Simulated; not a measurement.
What 1 layer does to TaS2

Take TaS₂ in the CdI2 type structure (space group P-3m1, No. 164; a = 3.366 Å, c = 5.954 Å; layered, stacked along the Cartesian z axis) as the base.

Perturbation: a free-standing slab of 1 layer (3 atoms, 3 a layer) is cut normal to the stacking axis, with 15 Å of vacuum and the in-plane cell relaxed.

Calculations: unnamed code, r2SCAN+rVV10, PAW, cutoff 500 eV, no spin-orbit coupling. Settings: 16×16×1 k-points, 0.05 eV Fermi–Dirac smearing, for the changed cell.

```json
[
 {"quantity": "shortest interatomic distance", "base": "246.7 pm", "changed": "246.7 pm", "shift": "+0.05 pm"},
 {"quantity": "band gap", "base": "zero", "changed": "zero", "shift": "–"},
 {"quantity": "excess energy per area of both faces (slab less bulk energy over the cell's area: twice a surface energy) (uncertain by up to 0.05 J/m²)", "base": "–", "changed": "0.37 J/m²", "shift": "–"},
 {"quantity": "in-plane lattice parameter a", "base": "336.6 pm", "changed": "336.9 pm", "shift": "+0.24 pm"}
]
```

Final structure:

```xyz
3
Lattice="3.3689 0.0000 0.0000 1.6844 2.9175 0.0000 0.0000 0.0000 18.0380" Properties=species:S:1:pos:R:3 pbc="T T T"
S      3.3689     1.9450     7.5009
Ta     0.0000     0.0000     9.0190
S      1.6844     0.9725    10.5371
```

Cost of the whole job for the changed cell (relaxation, final SCF and bands): about 100 core-seconds (a rough figure).

Slab and bulk use different k-meshes, which limits the precision of the excess energy. Stability against distortions was not tested. The final runs are not spin-polarised. An odd electron count without spin: TaS2.
